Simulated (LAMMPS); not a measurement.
System: a symmetric tilt boundary about [11-2] in Cu (fcc), boundary plane (714) of one grain on (174) of the other.

Model: classical force field (static), pair style eam/alloy, file Cu_mishin1.eam.alloy (LAMMPS).

Starting crystal:

```
Cu
1.0
    3.61493     0.00000     0.00000
    0.00000     3.61493     0.00000
    0.00000     0.00000     3.61493
Cu
4
Cartesian
  0.00000   0.00000   0.00000
  0.00000   1.80746   1.80746
  1.80746   0.00000   1.80746
  1.80746   1.80746   0.00000
```

Q: Predict the disorientation (full cubic symmetry), the boundary energy (lowest found), the excess volume.

A: disorientation (full cubic symmetry): 50.48 °; boundary energy (lowest found): 0.904 J/m²; excess volume: 0.27 Å.
